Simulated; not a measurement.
**Sn on the W site (Sn_W) in monolayer 1H WS2**

These are PBE, PAW (plane waves to 420 eV) values and carry that method's errors. Cell: 108 sites, 6×6×1 repeats of a cell of 3 atoms; final energies on a Γ-point mesh. Site at the start: the W site. The Γ point of this cell takes in the host's band edges at K, but the spread of defect levels between repeated cells isn't averaged out. Spin–orbit coupling is left out, which matters for these heavy elements. Each state is the lowest found from its start.

Formation energies E_f are those of the neutral cell. Chemical conditions: S-rich (Δμ(W) = -2.52 eV, Δμ(Sn) = -1.21 eV, bounded by SnS2 (P-3m1); only phases computed here count, gases as isolated molecules at 0 K). Reference phases: Sn: beta tin, W: bcc W, S: isolated S8 molecule.

```tsv
charge	moment (μB)	point group	largest move off a lattice site (Å)	E_f, S-rich (eV)	above the lowest spin state (eV)
0	0 in all, 0.20 on one atom	–	0.17	3.95	0.00
0	not spin-polarised	D3h	0.18	4.00	0.05
```

Point groups are those of the whole cell at tolerances of 0.03 and 0.1 Å ("near" where only the looser one holds); none is given for unsettled states.

Starting moments that weren't kept: charge 0 began with 2 μB and ended with 0.0. It ended in a broken-symmetry singlet, where opposite local moments cancel, which isn't a pure spin state. No triplet was reached, so these rows don't tell whether one lies lower.

All states together cost roughly 120 core-minutes.
